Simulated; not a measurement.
Starting structure for a constructed model of the (111)A surface of zinc-blende GaP, Ga-terminated, 2x2 Ga adatom at T4 (bottom of the slab: 3 H on 4 bottom sites).

```xyz
36
Lattice="7.7885 0.0000 0.0000 -3.8942 6.7450 0.0000 0.0000 0.0000 29.5000" Properties=species:S:1:pos:R:3 pbc="T T T"
P      0.0000     0.0000     9.5056
P      3.8942     0.0000     9.5056
P     -1.9471     3.3725     9.5056
P      1.9471     3.3725     9.5056
Ga     1.9471     1.1242    10.3005
Ga     5.8413     1.1242    10.3005
Ga     0.0000     4.4967    10.3005
Ga     3.8942     4.4967    10.3005
P      1.9471     1.1242    12.6852
P      5.8413     1.1242    12.6852
P      0.0000     4.4967    12.6852
P      3.8942     4.4967    12.6852
Ga     0.0000     2.2483    13.4801
Ga     3.8942     2.2483    13.4801
Ga    -1.9471     5.6208    13.4801
Ga     1.9471     5.6208    13.4801
P      0.0000     2.2483    15.8648
P      3.8942     2.2483    15.8648
P     -1.9471     5.6208    15.8648
P      1.9471     5.6208    15.8648
Ga     0.0000     0.0000    16.6597
Ga     3.8942     0.0000    16.6597
Ga    -1.9471     3.3725    16.6597
Ga     1.9471     3.3725    16.6597
P      0.0000     0.0000    19.0444
P      3.8942     0.0000    19.0444
P     -1.9471     3.3725    19.0444
P      1.9471     3.3725    19.0444
Ga     1.9471     1.1242    19.8393
Ga     5.8413     1.1242    19.8393
Ga     0.0000     4.4967    19.8393
Ga     3.8942     4.4967    19.8393
H      0.0000     0.0000     8.0656
H      3.8942     0.0000     8.0656
H     -1.9471     3.3725     8.0656
Ga     3.8942     0.0000    21.4344
```

Calculation: PBE (plane waves to 420 eV, PAW).

Slab: 36 atoms, 13.4 Å thick at the start with caps and adatoms (thin: gaps and levels are the slab's own); k 3x3x1, smearing 0.025 eV, dipole-corrected; 8 atoms held, the rest relaxed; start symmetry kept, larger cells not searched; no spin, no spin-orbit, no U. Held atoms (counted from 1): 9, 10, 11, 12, 13, 14, 15, 16.

Task: Which atoms move most when this structure relaxes, how far, and what energy is gained?

Result: the energy falls by 1.60 eV. In PBE it is, or lies within 0.01 eV a 1x1 cell of, the lowest of the 3 structures of its composition computed so far; subsurface sites and larger cells were not tried. Moves over a fifth of the largest (Å, atoms counted from 1):

| atom | Δx | Δy | Δz |
|---|---|---|---|
| Ga32 | 0.00 | 0.00 | -0.44 |
| P4 | 0.00 | 0.00 | -0.29 |
| P26 | 0.00 | 0.00 | -0.28 |
| Ga29 | 0.14 | -0.08 | 0.15 |
| Ga30 | -0.14 | -0.08 | 0.15 |
| Ga31 | 0.00 | 0.16 | 0.15 |
| Ga22 | 0.00 | 0.00 | -0.19 |
| Ga5 | 0.00 | 0.16 | -0.01 |
| Ga7 | 0.14 | -0.08 | -0.01 |
| Ga8 | -0.14 | -0.08 | 0.00 |
| H33 | -0.03 | 0.02 | 0.15 |
| H34 | 0.03 | 0.01 | 0.16 |
| H35 | 0.00 | -0.03 | 0.15 |
| P1 | 0.02 | -0.01 | 0.14 |
| P2 | -0.02 | -0.01 | 0.14 |
| P3 | 0.00 | 0.02 | 0.14 |
| P25 | 0.00 | 0.07 | 0.12 |
| P27 | 0.06 | -0.04 | 0.12 |
| P28 | -0.06 | -0.04 | 0.11 |

Path of the relaxation:

```
step  E − E_final (eV)
----  ----------------
1                1.603
2                0.494
3                0.082
4                0.010
5                0.001
6                0.000
7                0.000
```
